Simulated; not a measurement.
Here is the system:

```
MoP
1.0
    0.02879     2.45287     2.47101
    2.46194     0.02585     2.47395
    2.45692     2.45079     0.03088
P Mo
1 1
Direct
  0.00000   0.00000   0.00000
  0.50000   0.50000   0.50000
```

This is a slightly strained rocksalt cell, held fixed. The phase is hypothetical: real MoP is hexagonal (WC type). No spin polarisation.

The values are results of PBEsol/PAW, no spin-orbit coupling, not measurements. Γ-centred 16×16×16 mesh, Fermi–Dirac width 0.05 eV.

Task: Predict the band gap and pressure.

Result: The band gap comes out as zero. The pressure is 0.9 GPa.
